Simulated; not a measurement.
## BaTiO3 under a change: Ti vacancy, symmetric start

The parent structure is a 20-atom supercell of BaTiO3 (space group P4mm, No. 99; a = 3.985 Å, c = 4.201 Å) at its relaxed geometry.

Now apply this change: one Ti atom is removed, atoms relaxed at fixed cell.

All numbers come from plane-wave PAW DFT at the PBE level (unnamed code 420 eV), scalar-relativistic without spin-orbit coupling. k-mesh 4×4×4 (Γ-centred); smearing 0.01 eV (Fermi–Dirac).

| quantity | base | changed | shift |
|---|---|---|---|
| pressure | 0.0 GPa | 3.3 GPa | +3.3 GPa |
| gap of the supercell | 1.84 eV | zero | – |
| total moment of the cell | – | 4.0 μB | – |
| energy gained by relaxation | – | 0.91 eV | – |

Other magnetic orders, which the real material may have, were not ruled out. The cell is small, so the values are those of an ordered compound at a high defect concentration; dilute-limit values will differ. A case with no gap was solved on a k-mesh chosen for an insulator, which is coarse for it. The defect started on the symmetric site and kept its symmetry, so it may sit on a saddle. No Hubbard U is applied, and correlation can decide whether such a compound is a metal. Spin-polarised in the final run: Ti vacancy; the other runs are not. The defect cell is spin-polarised and ends with 4.0 μB.
